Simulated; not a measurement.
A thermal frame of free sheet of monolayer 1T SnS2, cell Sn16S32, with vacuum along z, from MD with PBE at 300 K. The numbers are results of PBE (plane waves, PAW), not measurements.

| Property | Result |
|---|---|
| plane-wave cutoff | 420 eV |
| k-points | Γ only |
| Fermi-Dirac width | 0.050 eV |
| spin | not polarised; no spin-orbit coupling |

A check of the k-sampling: on the last frame of the same run a denser mesh moved the PBE forces by 0.023 eV/Å rms and the free energy by -23 meV/atom.

```xyz
48
Lattice="14.8046 0.0000 0.0000 -7.4023 12.8211 0.0000 0.0000 0.0000 15.9568" Properties=species:S:1:pos:R:3:forces:R:3 pbc="T T T"
S     0.2046    1.9531    9.2870  -0.352   0.513   0.263
S     1.9165    1.0282    6.3754   0.024  -0.280  -0.068
Sn    0.1597   -0.1821    7.9147  -1.070   0.268  -0.910
S    -1.7040    5.0839    9.4318  -0.362   0.050  -0.017
S     0.0726    4.2132    6.3881   0.262   0.178   0.566
Sn   -1.7444    3.0251    7.8151   0.418  -0.741   0.511
S    -3.5005    8.3768    9.4214  -0.982  -0.322  -0.024
S    -1.6825    7.4205    6.5341  -0.104  -0.525  -0.287
Sn   -3.5349    6.1979    7.8437  -0.193   0.679   0.889
S    -5.5505   11.5644    9.2706   0.807  -0.346   0.696
S    -3.6073   10.5212    6.4330  -0.048   0.081  -0.044
Sn   -5.4199    9.3478    7.8324  -0.164   0.680   0.816
S     3.7607    2.0232    9.4389  -0.119  -0.059  -0.274
S     5.5755    0.9581    6.5431   0.591   0.150  -0.213
Sn    3.6571   -0.0953    7.8062   0.582  -0.113   0.718
S     1.9933    5.2580    9.5445  -0.434   0.009  -0.165
S     3.7923    4.2138    6.4490   0.135   0.152   0.741
Sn    1.9866    3.1968    7.8957   0.049  -0.445  -0.150
S     0.0579    8.5309    9.5143   0.286  -0.406  -0.395
S     1.9682    7.5074    6.5388  -0.198  -1.211   0.033
Sn    0.0685    6.2609    8.0975   0.415   0.653  -0.374
S    -1.8715   11.6509    9.5231   0.113   0.062  -0.823
S    -0.0306   10.5846    6.4482   0.376   0.262   0.334
Sn   -1.8085    9.4875    7.9986   0.501   0.664   0.244
S     7.4985    2.0825    9.5088  -0.009  -0.311  -0.150
S     9.3988    0.9990    6.4469  -0.633  -0.089   0.355
Sn    7.4315   -0.1464    8.0155  -0.013   0.003   0.089
S     5.6035    5.2860    9.5155   0.433  -0.297  -0.134
S     7.5118    4.2194    6.4509  -0.222  -0.313   0.552
Sn    5.6677    3.0740    8.0682  -0.545   0.531  -0.498
S     3.8785    8.6569    9.3328  -0.587  -0.402   0.820
S     5.4948    7.3273    6.4442   0.206  -0.321  -0.231
Sn    3.8026    6.3850    8.1866  -0.200  -0.159  -1.041
S     1.9723   11.6577    9.4803  -0.467  -0.282  -0.605
S     3.7931   10.6178    6.3644  -0.442  -0.090  -0.231
Sn    1.9026    9.5330    7.8684  -0.289   0.529   0.609
S    11.2019    1.8408    9.4438   0.154   0.876  -0.472
S    13.0707    0.7994    6.4103   0.016   0.521   0.067
Sn   11.1523   -0.1997    7.9085   0.432   0.558   0.035
S     9.3369    5.2352    9.3673   0.255   0.187  -0.028
S    11.2564    4.1496    6.4803  -0.354  -0.444  -0.619
Sn    9.3326    3.0767    8.0166   0.174  -0.161  -0.151
S     7.3444    8.3632    9.3607   0.677   0.354   0.059
S     9.3472    7.3323    6.4377   0.292  -0.511  -0.505
Sn    7.4331    6.3896    7.8784  -0.027  -0.986   0.100
S     5.6545   11.6245    9.3235   0.124  -0.282  -0.014
S     7.5503   10.3620    6.3997  -0.103   0.571  -0.296
Sn    5.6001    9.4784    7.7491   0.597   0.564   0.221
```

```yaml
free energy on this k-sampling (the code's own zero, frozen cores included): -125268.9 eV
rms_force_component: 0.446 eV/Å
largest_force: 1.43 eV/Å on atom 3
Kohn-Sham gap at the supercell's Γ point: 1.32 eV
```
